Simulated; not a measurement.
RbBr: band gap against strain

RbBr (rock salt, Fm-3m, 43.201 Å³/atom at rest) under an equal strain ε in the (111) plane with the normal axis free, as in a coherent film. PBE in a plane-wave DFT program (PAW, default set), 420 eV, 8×8×8 Γ-centred mesh, Fermi-Dirac smearing 0.05 eV; ions are relaxed within the symmetry of each cell. Gaps are the smallest over the k-mesh and a band path, without spin-orbit coupling; in all rows the valence edge lies at Γ and the conduction edge at Γ.

Here s stands for strain and Eg for gap.

```
strain (%)  gap (eV)
----------  --------
-2.50              ?
-1.25          4.203
-0.83          4.200
-0.42          4.195
0.00           4.191
```

Fit Eg against s with a straight line, and predict the withheld value at s = -2.50.

Means: s -0.62500, Eg 4.1973. About the means, the sum of products is -0.0085250 and the sum of squares of s is 0.86530; the slope is their ratio. Least squares gives Eg = 4.1911 - 0.00985·s. Residuals (row less fit): -0.0004, 0.0007, -0.0002, -0.0001; standard error 0.0006 (degrees of freedom: 2). Over these rows the gap moves by -0.98 ± 0.07 eV per unit strain. At the withheld row, Eg = 4.1911 - 0.00985 × (-2.50) = 4.2157 eV. The calculation gives 4.211 eV, 0.0047 eV below the prediction (23.5 % of the range of Eg in the table). The row lies outside the fitted rows, so this is an extrapolation. From the scatter of the fitted rows alone, a prediction at this place has a standard error of 0.0014 eV, so the miss is 3.4 times that.

One order more, fitted to all 7 runs of the series, follows each within 0.001, so the miss is the next term of a smooth law. Spin-orbit coupling is left out, which can shift this property for RbBr. Rows are the converged runs of the series near zero and its far end; series whose fitted rows scatter by over a few per cent of the range, as at a crossing or softening among them, aren't shown in this form. Most that stay on the fit to the last digits aren't either.
